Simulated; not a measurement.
# Alloy series in Sn

The parent structure is Sn in the diamond structure (space group Fd-3m, No. 227; a = 6.540 Å).

The other end (x = 1) is Ge in the diamond structure (space group Fd-3m, No. 227): 22.86 Å³/atom, gap zero.

Ge replaces a fraction x of Sn; each row is one arrangement (x, atoms in the cell, starting space group or random), fully relaxed.

Level of theory: Kohn–Sham DFT with the PBEsol functional, run with PAW and 420 eV plane waves, no spin-orbit coupling.

Notes on the quantities. mixing energy: to 0.01 eV only: unlike meshes or grids.

| change | mixing energy | shortest interatomic distance |
|---|---|---|
| base | – | 2.832 Å |
| x(Ge) = 0.333, 6 atoms, P-3m1 | +0.04 eV/atom | … |
| x(Ge) = 0.5, 8 atoms, R-3m | +0.03 eV/atom | 2.461 Å |
| x(Ge) = 0.75, 8 atoms, Pmmn | +0.03 eV/atom | … |

In each of the three mixed cells some Ge atoms are neighbours, and the shortest distance is a Ge–Ge bond. Estimate the withheld entries.


- x(Ge) = 0.333, 6 atoms, P-3m1, shortest interatomic distance: 2.469 Å
- x(Ge) = 0.75, 8 atoms, Pmmn, shortest interatomic distance: 2.458 Å

Each cell is one ordered arrangement of few atoms, which overstates ordering effects compared with a random alloy. Stability against distortions was not tested. The final runs are not spin-polarised. A zero or small gap of Sn2Ge, Ge and SnGe can be the functional's error rather than a property of the material.
